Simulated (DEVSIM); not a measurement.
## abrupt In0.49Ga0.51P p-n junction

System: abrupt In0.49Ga0.51P p-n junction, at 300 K.

| layer (left to right) | material | thickness (μm) | Nd (cm⁻³) | Na (cm⁻³) | τn (s) | τp (s) |
|---|---|---|---|---|---|---|
| 1 | In0.49Ga0.51P | 46.0 | - | 5.5e16 | 9e-11 | 3e-9 |
| 2 | In0.49Ga0.51P | 110 | 9.1e16 | - | 3e-9 | 3e-9 |

Left contact: ohmic. Right contact: ohmic. Voltage is applied to the left contact. Recombination: SRH at mid-gap, radiative, Auger. Mobility is constant in doping.

Constants are typed, rounded textbook-type inputs, not results; the design itself was drawn at random and stands for no fabricated device. Values at 300 K.

| parameter | In0.49Ga0.51P |
|---|---|
| gap (eV) | 1.89 |
| affinity (eV) | 4 |
| permittivity | 11.8 |
| Nc (cm⁻³) | 9e17 |
| Nv (cm⁻³) | 1.3e19 |
| μn (cm²/Vs) | 1500 |
| μp (cm²/Vs) | 80 |
| B (cm³/s) | 1e-10 |
| Cn (cm⁶/s) | 3e-30 |
| Cp (cm⁶/s) | 3e-30 |

DEVSIM, 1D drift-diffusion, Boltzmann statistics, complete ionisation; no tunnelling, impact ionisation, image-force lowering or self-heating.

```json
{
 "potential_step_across_the_device_at_zero_bias": "1.689 V",
 "largest_field_in_the_device_at_zero_bias": "130000 V/cm",
 "Dark forward voltage at 1 A/cm²": "1.450 V",
 "Dark forward voltage at 100 A/cm²": "2.265 V"
}
```

Dark forward current:

```tsv
V (V)	J (A/cm²)
0.05	7.0e-14
0.15	8.7e-13
0.20	2.5e-12
0.30	1.8e-11
0.40	1.3e-10
0.50	9.7e-10
0.55	2.6e-9
0.65	1.9e-8
0.75	1.4e-7
0.80	3.8e-7
0.90	2.9e-6
1.00	2.2e-5
1.05	6.0e-5
1.15	0.00048
1.25	0.0042
1.35	0.053
1.40	0.23
1.50	3.3
1.60	12
1.65	18
1.75	30
1.85	43
1.90	50
2.00	63
2.10	77
2.20	91
2.25	98
2.35	110
```

Small-signal capacitance in reverse bias (quasi-static):

```csv
V (V),C (nF/cm²)
-0.1,40.6
-0.25,39.0
-0.5,36.6
-0.75,34.7
-1,33.0
-1.5,30.2
-2,28.1
-2.5,26.3
-3.25,24.2
-4,22.6
-5,20.8
```
